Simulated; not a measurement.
Base system: InP in the zinc blende structure (space group F-43m, No. 216; a = 5.960 Å).

All numbers come from an electronic-structure code, PBE, PAW, cutoff 420 eV, spin-orbit coupling left out.

Before the change:

| Quantity | Result |
|---|---|
| Valley order | Γ 0.44 eV; L along ⟨111⟩ 1.38 eV; X along ⟨100⟩ 1.85 eV |

It is then changed as follows: 0.370 holes added to each cell, a density of 7.0×10^21 cm⁻³, with a uniform compensating background at fixed cell and a 300 K Fermi–Dirac width.

**Question.** Estimate the effect on the Fermi level from band edge and valley order.

**Answer.** The Fermi level relative to the doped band's edge (positive inside the band; to 0.05 eV) amounts to +0.70 eV; the valley order (the lowest conduction-band minima on the path, energy above the VBM, named in the base's zone) goes from Γ 0.44 eV; L along ⟨111⟩ 1.38 eV; X along ⟨100⟩ 1.85 eV to Γ 0.58 eV; L along ⟨111⟩ 1.57 eV; X along ⟨100⟩ 2.18 eV.

Charged cell with a jellium background: band edges are those of the host's band count, and energies are not comparable with the neutral cell. Each relaxation kept the symmetry of its starting cell; stability was not tested.
